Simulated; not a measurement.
Candidates: A. rock-salt CaO (64 sites, 2×2×2 shifted; Li moves farthest, 2.42 Å); B. tetragonal SrTiO3 (80 sites, 2×2×2 shifted; Li moves farthest, 2.82 Å); C. spinel ZnGa2O4 (56 sites, 2×2×2 shifted; Li moves farthest, 2.53 Å); D. diamond (64 sites, 3×3×3 shifted; Li moves farthest, 1.55 Å); E. rock-salt MgO (64 sites, 2×2×2 shifted; Li moves farthest, 2.12 Å). Calculation: PBE, PAW (plane waves to 420 eV).

Each figure is the lowest single hop between equivalent sites among the routes that converged and passed our checks, counted from the lowest site run. It need not be the barrier to long-range diffusion, and untried routes may lie lower. Climbing-image NEB, static nuclei, fixed cells, no finite-size correction; on the finer meshes named, energies are single points at the band's geometries. Saddle orders were checked for a part of the study's bands only and are not shown. Charge states are imposed.

Q: Rank these hosts by the lowest hop barrier of interstitial Li, charge +1, lowest first.

A: C (0.37 eV), B (0.69 eV), A (1.04 eV), E (1.38 eV), D (1.85 eV)
